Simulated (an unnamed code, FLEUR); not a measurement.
An unnamed-code input for a self-consistent single point of LiNbSe2 (P6_3/mmc, 8 atoms in the cell) (DFT, PBEsol, plane waves, PAW files made with PBE):

Unnamed-code input:
```yaml
crystal:
  lattice:
    - [3.46264400, 0.00000000, 0.00000000]
    - [-1.73132200, 2.99873700, 0.00000000]
    - [0.00000000, 0.00000000, 13.27147400]
  atoms:
    - { symbol: Li, position: [0.00000000, 0.00000000, 0.00000000] }
    - { symbol: Li, position: [0.00000000, 0.00000000, 0.50000000] }
    - { symbol: Nb, position: [0.00000000, 0.00000000, 0.25000000] }
    - { symbol: Nb, position: [0.00000000, 0.00000000, 0.75000000] }
    - { symbol: Se, position: [0.33333300, 0.66666700, 0.12695000] }
    - { symbol: Se, position: [0.66666700, 0.33333300, 0.87305000] }
    - { symbol: Se, position: [0.66666700, 0.33333300, 0.62695000] }
    - { symbol: Se, position: [0.33333300, 0.66666700, 0.37305000] }
kpoints:
  mp_grid: { grid: [6, 6, 2] }
hamiltonian:
  xc: pbesol
  pseudopotentials: { paw: { folder: ./paw }, kind: paw }
scf:
  occupations: { method: fixed }
output:
  forces: true
  eigenvalues: true
  stress: true
```

Problem. Give the FLEUR input for the same structure, mesh, smearing and functional.

Solution. This is the input that was run; spellings and numerical settings could be chosen otherwise.

Input of the input generator:

```
LiNbSe2 FLAPW
&input film=f /
3.4626436142 0.0000000895 0.0000000000
-1.7313218846 2.9987372894 0.0000000000
0.0000000000 0.0000000000 13.2714740000
1.8897261246
1.0 1.0 1.0

8
3 0.0000000000 0.0000000000 -0.0000000000
3 0.0000000000 0.0000000000 0.5000000000
41 0.0000000000 0.0000000000 0.2500000000
41 0.0000000000 0.0000000000 0.7500000000
34 0.3333333333 0.6666666667 0.1269500000
34 0.6666666667 0.3333333333 0.8730500000
34 0.6666666667 0.3333333333 0.6269500000
34 0.3333333333 0.6666666667 0.3730500000

&comp jspins=1 /
&exco xctyp='PBEs' /
&kpt div1=6 div2=6 div3=2 gamma=t /
&end /
```

```xml
<?xml version="1.0" encoding="UTF-8" standalone="no"?>
<fleurInput fleurInputVersion="0.39">
   <comment>
      LiNbSe2 FLAPW                                                                                       
   </comment>
   <calculationSetup>
      <cutoffs Kmax="4.4" Gmax="13.2" GmaxXC="13.2" numbands="0"/>
      <scfLoop itmax="100" minDistance="0.00001" maxIterBroyd="99" imix="Anderson" alpha="0.05" precondParam="0.0" spinf="2.0"/>
      <coreElectrons ctail="T" frcor="F" kcrel="0" coretail_lmax="0"/>
      <xcFunctional name="PBEs" relativisticCorrections="F"/>
      <magnetism jspins="1"/>
      <soc l_soc="F" theta="0.0" phi="0.0" spav="F"/>
      <expertModes spex="0" secvar="F"/>
      <geometryOptimization l_f="T" forcealpha="1.0" forcemix="BFGS" epsdisp="0.00001" epsforce="0.00001"/>
      <ldaU l_linMix="F" mixParam="0.05" spinf="1.0"/>
   </calculationSetup>
   <cell>
      <bzIntegration valenceElectrons="92.0" mode="hist" fermiSmearingEnergy="0.0001">
         <kPointListSelection listName="default-1"/>
         <!-- k-points included here -->
         <xi:include xmlns:xi="http://www.w3.org/2001/XInclude" href="kpts.xml"> </xi:include>
      </bzIntegration>
      <!-- symmetry operations included here -->
      <xi:include xmlns:xi="http://www.w3.org/2001/XInclude" href="sym.xml"> </xi:include>
      <bulkLattice scale="1.0">
         <bravaisMatrix>
            <row-1>    6.5434480979331031     0.0000001691304882     0.0000000000000000</row-1>
            <row-2>   -3.2717241954203264     5.6667921965913708     0.0000000000000000</row-2>
            <row-3>    0.0000000000000000     0.0000000000000000    25.0794511297496570</row-3>
         </bravaisMatrix>
      </bulkLattice>
   </cell>
   <atomSpecies>
      <species name="Lithium (Li)" element="Li" atomicNumber="3">
         <mtSphere radius="2.34" gridPoints="823" logIncrement="0.012"/>
         <atomicCutoffs lmax="10" lnonsphr="8"/>
         <electronConfig flipSpins="F">
            <coreConfig>(1s1/2)</coreConfig>
            <valenceConfig>(2s1/2)</valenceConfig>
            <stateOccupation state="(2s1/2)" spinUp="0.5" spinDown="0.5"/>
         </electronConfig>
         <energyParameters s="2" p="2" d="3" f="4"/>
      </species>
      <species name="Niobium (Nb)" element="Nb" atomicNumber="41">
         <mtSphere radius="2.28" gridPoints="803" logIncrement="0.016"/>
         <atomicCutoffs lmax="10" lnonsphr="8"/>
         <electronConfig flipSpins="F">
            <coreConfig>(1s1/2) (2s1/2) (2p1/2) (2p3/2) (3s1/2) (3p1/2) (3p3/2) (3d3/2) (3d5/2)</coreConfig>
            <valenceConfig>(4s1/2) (4p1/2) (4p3/2) (5s1/2) (4d3/2) (4d5/2)</valenceConfig>
            <stateOccupation state="(5s1/2)" spinUp="0.5" spinDown="0.5"/>
            <stateOccupation state="(4d3/2)" spinUp="0.8" spinDown="0.8"/>
            <stateOccupation state="(4d5/2)" spinUp="1.2" spinDown="1.2"/>
         </electronConfig>
         <energyParameters s="5" p="5" d="4" f="4"/>
         <lo type="SCLO" l="0" n="4" eDeriv="0"/>
         <lo type="SCLO" l="1" n="4" eDeriv="0"/>
      </species>
      <species name="Selenium (Se)" element="Se" atomicNumber="34">
         <mtSphere radius="2.28" gridPoints="803" logIncrement="0.016"/>
         <atomicCutoffs lmax="10" lnonsphr="8"/>
         <electronConfig flipSpins="F">
            <coreConfig>(1s1/2) (2s1/2) (2p1/2) (2p3/2) (3s1/2) (3p1/2) (3p3/2)</coreConfig>
            <valenceConfig>(4s1/2) (3d3/2) (3d5/2) (4p1/2) (4p3/2)</valenceConfig>
            <stateOccupation state="(4p1/2)" spinUp="0.6666666666667" spinDown="0.6666666666667"/>
            <stateOccupation state="(4p3/2)" spinUp="1.3333333333333" spinDown="1.3333333333333"/>
         </electronConfig>
         <energyParameters s="4" p="4" d="3" f="4"/>
      </species>
   </atomSpecies>
   <atomGroups>
      <atomGroup species="Lithium (Li)">
         <relPos label="                   1">.0000000000 .0000000000 .0000000000</relPos>
         <relPos label="                   2">.0000000000 .0000000000 1.000/2.000</relPos>
         <force calculate="T" relaxXYZ="TTT"/>
      </atomGroup>
      <atomGroup species="Niobium (Nb)">
         <relPos label="                   3">.0000000000 .0000000000 1.000/4.000</relPos>
         <relPos label="                   4">.0000000000 .0000000000 -1.000/4.000</relPos>
         <force calculate="T" relaxXYZ="TTT"/>
      </atomGroup>
      <atomGroup species="Selenium (Se)">
         <relPos label="                   5">1.000/3.000 -1.000/3.000 .1269500000</relPos>
         <relPos label="                   6">-1.000/3.000 1.000/3.000 -.1269500000</relPos>
         <relPos label="                   7">-1.000/3.000 1.000/3.000 -.3730500000</relPos>
         <relPos label="                   8">1.000/3.000 -1.000/3.000 .3730500000</relPos>
         <force calculate="T" relaxXYZ="TTT"/>
      </atomGroup>
   </atomGroups>
   <output dos="F" band="F" slice="F">
      <checks vchk="F" cdinf="F"/>
      <bandDOS minEnergy="-.5*Htr" maxEnergy="0.5*Htr" sigma="0.015" storeEVData="T"/>
      <vacuumDOS vacdos="F" integ="F" star="F" nstars="0" locx1="0.0" locy1="0.0" locx2="0.0" locy2="0.0" nstm="0" tworkf="0.0"/>
      <unfoldingBand unfoldBand="F" supercellX="1" supercellY="1" supercellZ="1"/>
      <plotting iplot="0" polar="F">
         <plot TwoD="T" vec1="  1.0  0.0  0.0" vec2="  0.0  1.0  0.0" vec3="  0.0  0.0  1.0" zero="  0.0  0.0  0.0" file="plot"/>
      </plotting>
      <chargeDensitySlicing numkpt="0" minEigenval="0.0" maxEigenval="0.0" nnne="0" pallst="F"/>
      <specialOutput eonly="F"/>
      <magneticCircularDichroism mcd="F" energyLo="-10.0" energyUp="0.0"/>
   </output>
  <!-- We include the file relax.xml here to enable relaxations (see documentation) -->
  <xi:include xmlns:xi="http://www.w3.org/2001/XInclude" href="relax.xml"> <xi:fallback/> </xi:include>
</fleurInput>
```

Basis settings and potentials, where a program has them, do not carry over. This input uses DFT, PBEsol, all-electron FLAPW (FLEUR), scalar-relativistic valence.

The starting cell comes from a database of computed structures (which also holds hypothetical and non-ambient phases and stackings), without a prior relaxation at this level. For this run, on top of that: lattice scaled by 0.98.
